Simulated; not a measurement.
Competing configurations of interstitial N in hcp Ru, charge 0, each relaxed. Neighbours of the defect centre in Å:

A. started at void with 4Ru nearest: Ru 1.84, Ru 1.88, Ru 1.88, Ru 1.88, Ru 2.81
B. started at void with 6Ru nearest: Ru 2.01, Ru 2.01, Ru 2.01, Ru 2.01, Ru 2.01, Ru 2.01

All values below come from PBE, PAW (plane waves to 420 eV). Cell and caveats: 48-site cell; 4×4×4 shifted k-points; energies good to tenths of an eV; the relaxation kept the symmetry of the starting site; flagged in the runs: for some of the defects a host that isn't quite at rest in this cell.

B is the lowest of those found; A lies 0.23 eV above it.
